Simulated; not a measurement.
Band offsets of InP less GaSb at a (001) junction, both in the zinc blende type on the lattice of InP, Sb at both interfaces, from a 6/6 superlattice relaxed at PBE. Every level ran on that geometry; hybrids on coarser meshes. HSE06 gives InP a gap of only 1.18 eV on this PBE lattice, less than is measured, which lowers its conduction edge: a broken gap (type III) here is this level's result and needn't hold for the real junction.

Methods: PBE (plane waves to 420 eV, PAW); HSE06 (plane waves to 420 eV, PAW); HSE06 with spin-orbit coupling (plane waves to 420 eV, PAW). Geometries and values that name no level are of the first. Values not marked SOC have no spin–orbit coupling. Its k-point mesh 7×7×1, Fermi–Dirac width 0.01 eV. HSE06 ran on meshes of its own (5×5×3, 5×5×4, 4×4×1, 4×4×3); its edges and gaps are taken over the mesh and over extra points off it, mostly where PBE has its edges.

```
level      valence offset (eV)  conduction offset (eV)  alignment
---------  -------------------  ----------------------  ---------
HSE06                    -1.08                   -0.53          –
HSE06+SOC                -1.26                   -0.51   type III
```

### Question
Why is there no PBE row?

### Answer
PBE closes the gap, or all but closes it, in a layer or in the superlattice, so band counts don't tell its edges and its line-up can't be trusted.
